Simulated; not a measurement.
# W vacancy + Sn on the W site (bcc W host)

These are PBE, PAW (plane waves to 420 eV) values and carry that method's errors. Set-up: 54-site cell; 4×4×4 shifted k-points; start: the W site; W 2.76 Å away; no spin–orbit coupling; not converged in cell size; the relaxation kept the symmetry of the starting site; relaxed from one start, so a lower configuration may exist.

Neighbours after relaxation, in Å: of the emptied site: Sn 2.41; of the Sn atom: W 2.75, W 2.75, W 2.75.

Formation energies E_f are those of the neutral cell. Chemical conditions: host crystal and elements as references (Δμ(W) = 0.00 eV, Δμ(Sn) = 0.00 eV; Sn taken from its element, since no compound that bounds it was computed at this level; only phases computed here count, gases as isolated molecules at 0 K). Reference phases: Sn: beta tin, W: bcc W.

The name describes the start; the neighbours show where the atoms ended.

| charge | moment (μB) | point group | largest move off a lattice site (Å) | E_f, host crystal and elements as references (eV) |
|---|---|---|---|---|
| 0 | not spin-polarised | C3v | 0.34 | 3.97 |

Point groups are those of the whole cell at tolerances of 0.03 and 0.1 Å ("near" where only the looser one holds); none is given for unsettled states.

All states together cost around 100 core-minutes (rough).
